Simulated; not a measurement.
Output of an unnamed-code run (abridged):

```
WARN the atoms were moved onto the symmetric positions of the space group found under crystal.symmetry.tolerance 1.0e-5 (fractional …
WARN dft: RAYON_NUM_THREADS=1 ignored (pool sized by the plan → 1); use --threads N
Pseudopotentials: kind: paw
Pseudopotential: K, paw, valence charge 9
Pseudopotential: Sb, paw, valence charge 15
Crystal: 8 atoms, lattice volume = 341.210 Å³
Basis set: ecut = 420 eV, 6629 PW (Γ), exchange–correlation on 90×90×144 points (8 copies of the dense FFT grid, shifted against one another)
Bands: 51, of which v1, the nominal top of the filled ones, is band 42 counted from 1 (41 counted from 0)
Symmetry: 6 space group operations
Space group: P3m1 (ITA 156), of the structure as read, at distance tolerance 7.0e-5 Å
k-points: 12 of 75 (time reversal used)
PAW frozen core: K, regenerated for the run's functional, and the local potential with it
PAW frozen core: Sb, regenerated for the run's functional, and the local potential with it
Initial density: superposition of atomic densities (neutral atoms: chi_scale 0, normalization atom), corrected by the library's trained network
Initial wavefunctions: pseudopotential atomic-orbital guess
Eigensolver: davidson
Functional: x = pbesol(κ = 0.804, μ = 0.12345679012345678), c = pbesol(β = 0.046)
SCF iter   1: F=—  HF=-21915.626318 eV  |F-HF|=—  |Δ(HF+E_count)|=         —  Δρ=2.09e-3  dr2=1.37e-2  ethr=1.77e-3  ⟨swp⟩=10.9  Hψ=2975  notcnv=0  defer=1
all-band conjugate gradients solve this SCF's bands
preconditioner: auto → Resta (q_TF=auto, 2.160 Å⁻¹)
SCF iter   2: F=—  HF=-21915.626526 eV  |F-HF|=—  |Δ(HF+E_count)|=   2.08e-4  Δρ=9.53e-4  dr2=2.61e-3  ethr=1.63e-5  ⟨swp⟩=3.9  Hψ=1298  notcnv=0  defer=29
SCF iter   3: F=—  HF=-21915.626943 eV  |F-HF|=—  |Δ(HF+E_count)|=   4.17e-4  Δρ=2.04e-4  dr2=2.01e-4  ethr=3.11e-6  ⟨swp⟩=2.5  Hψ=842  notcnv=0  defer=29
SCF iter   4: F=—  HF=-21915.627103 eV  |F-HF|=—  |Δ(HF+E_count)|=   1.60e-4  Δρ=5.41e-5  dr2=5.15e-5  ethr=2.39e-7  ⟨swp⟩=2.2  Hψ=811  notcnv=0  defer=29
SCF iter   5: F=—  HF=-21915.627245 eV  |F-HF|=—  |Δ(HF+E_count)|=   1.42e-4  Δρ=2.70e-5  dr2=1.12e-5  ethr=6.13e-8  ⟨swp⟩=3.0  Hψ=1054  notcnv=0  defer=29
SCF iter   6: F=—  HF=-21915.627246 eV  |F-HF|=—  |Δ(HF+E_count)|=   8.32e-7  Δρ=1.10e-5  dr2=1.26e-6  ethr=1.33e-8  ⟨swp⟩=2.0  Hψ=655  notcnv=0  defer=29
SCF iter   7: F=—  HF=-21915.627246 eV  |F-HF|=—  |Δ(HF+E_count)|=   1.92e-7  Δρ=3.91e-6  dr2=1.66e-7  ethr=1.50e-9  ⟨swp⟩=2.5  Hψ=887  notcnv=0  defer=29
SCF iter   8: F=-21915.627246 eV  HF=-21915.627246 eV  |F-HF|=1.41e-9  |Δ(HF+E_count)|=   2.14e-8  Δρ=1.39e-6  dr2=1.50e-8  ethr=1.19e-10  ⟨swp⟩=12.2  Hψ=2629  notcnv=0
SCF 1 converged in 8 iterations: F = -21915.627246 eV  dr2 = 1.50e-8
SCF converged after 8 iterations
Free energy (F): -21915.627246 eV
Harris-Foulkes:  -21915.627246 eV  (|F-HF|=1.41e-9)
Internal energy: -21915.627242 eV  (E = F + TS)
E sigma→0 (E₀):  -21915.627244 eV
Entropy (-TS):   -0.000004 eV (-0.001 meV/atom)
Fermi energy:    3.879029 eV
--- Per-component energies (eV) ---
  E_band       = -1137.105603
  E_kinetic    = 1935.377764
  E_local      = -7931.107584  (includes V_loc(G=0)·N_el)
  E_nonlocal   = 811.771995
  E_hartree    = 3194.159086
  E_xc         = -1073.270650
  E_vxc        = -1172.077556  (∫ρ·V_xc dr)
  E_paw        = -13572.654316  (= ΣΔE_a)
  E_vpaw       = -1169.385669  (= ΣTr[D̂ρ^β])
  E_aug_tail   = -0.000024  (compensation charges beyond the density's cutoff)
  E_ewald      = -5281.214540
  E_core_change = 1.311025  (= ΣΔE_core)
  E_smearing   = -0.000004  (= −TS)
  E_closure    = -0.000000  (closes the sum)
  Σ components = -21915.627246   (vs F -21915.627246, Δ=0.00e0)
--- Forces (eV/Å), atoms counted from 1 ---
  atom   1  K      0.00000000    -0.00000000    -0.06565755
  atom   2  K     -0.00000000     0.00000000    -0.01855195
  atom   3  K     -0.00000000     0.00000000     0.02452866
  atom   4  K      0.00000000     0.00000000     0.01256928
  atom   5  K      0.00000000    -0.00000000     0.00437257
  atom   6  K     -0.00000000     0.00000000     0.00389616
  atom   7  Sb     0.00000000    -0.00000000     0.01066561
  atom   8  Sb    -0.00000000     0.00000000     0.02820795
  max |Σ_I F_I| component: 3.07e-5 eV/Å
--- Stress (GPa, compression-positive) ---
       -0.250476       0.000000       0.000000
        0.000000      -0.250476      -0.000000
        0.000000       0.000000      -0.227503
  P = ⅓ Tr σ = -0.2428 GPa (-2.428 kbar)
  The stress holds the Pulay correction. Without it, at fixed plane waves, as pw.x and ABINIT print it: P = -0.2488 GPa
--- Band table (eV; the first three rows and the last of 12) ---
  k-point 0: bands = ["-27.0095", "-26.9891", "-26.9717", "-26.9546", "-26.7065", "-26.6687", "-23.1603", "-23.1517", "-23.1517", "-23.1484", "-23.1484", "-23.1422", "-23.1333", "-23.1333", "-23.1283", "-23.1283", "-10.6560", "-10.6413", "-10.6413", [...]
  k-point 1: bands = ["-27.0087", "-26.9913", "-26.9692", "-26.9556", "-26.7065", "-26.6687", "-23.1603", "-23.1517", "-23.1517", "-23.1484", "-23.1484", "-23.1422", "-23.1333", "-23.1333", "-23.1283", "-23.1283", "-10.6543", "-10.6362", "-10.6362", [...]
  k-point 2: bands = ["-27.0082", "-26.9879", "-26.9725", "-26.9557", "-26.7067", "-26.6689", "-23.1604", "-23.1517", "-23.1517", "-23.1483", "-23.1483", "-23.1422", "-23.1333", "-23.1333", "-23.1283", "-23.1282", "-10.6692", "-10.6498", "-10.6482", [...]
  k-point 11: bands = ["-27.0053", "-26.9855", "-26.9743", "-26.9584", "-26.7071", "-26.6692", "-23.1605", "-23.1517", "-23.1517", "-23.1483", "-23.1481", "-23.1423", "-23.1333", "-23.1333", "-23.1282", "-23.1280", "-10.6845", "-10.6607", [...]
```

The structure:

```
CELL_PARAMETERS angstrom
      6.05531     0.00000     0.00000
     -3.02766     5.24405     0.00000
      0.00000     0.00000    10.74531
ATOMIC_POSITIONS crystal
  K  0.33333 0.66667 0.92249
  K  0.66667 0.33333 0.08216
  K  0.66667 0.33333 0.41784
  K  0.33333 0.66667 0.58216
  K  0.00000 0.00000 0.25000
  K  0.00000 0.00000 0.75000
  Sb 0.66667 0.33333 0.75000
  Sb 0.33333 0.66667 0.25000
```

Write an input that gives this output.

Other spellings and defaults could give the same log, and not every line can be read from it. The input that was run (DFT, PBEsol, plane waves, default PAW files made with PBE):

Unnamed-code input:
```yaml
crystal:
  lattice:
    - [6.055309, 0.000000, 0.000000]
    - [-3.027655, 5.244052, 0.000000]
    - [0.000000, 0.000000, 10.745307]
  atoms:
    - { symbol: K, position: [0.333333, 0.666667, 0.922493] }
    - { symbol: K, position: [0.666667, 0.333333, 0.082160] }
    - { symbol: K, position: [0.666667, 0.333333, 0.417840] }
    - { symbol: K, position: [0.333333, 0.666667, 0.582160] }
    - { symbol: K, position: [0.000000, 0.000000, 0.250000] }
    - { symbol: K, position: [0.000000, 0.000000, 0.750000] }
    - { symbol: Sb, position: [0.666667, 0.333333, 0.750000] }
    - { symbol: Sb, position: [0.333333, 0.666667, 0.250000] }
basis:
  ecutwfc: 420.0 eV
kpoints:
  mp_grid: { grid: [5, 5, 3] }
hamiltonian:
  xc: pbesol
  pseudopotentials: { kind: paw }
scf:
  occupations: { method: fermi_dirac, width: 0.02 eV }
output:
  forces: true
  eigenvalues: true
  stress: true
```

The starting cell comes from a database of computed structures (which also holds hypothetical and non-ambient phases and stackings), without a prior relaxation at this level. Its lattice was rescaled by up to half a per cent. One atom was moved a little off its site on purpose. Spin-orbit coupling is off. The unnamed code's pressure includes its estimate of the finite-basis (Pulay) stress.

The unnamed code is a program for electronic structure.
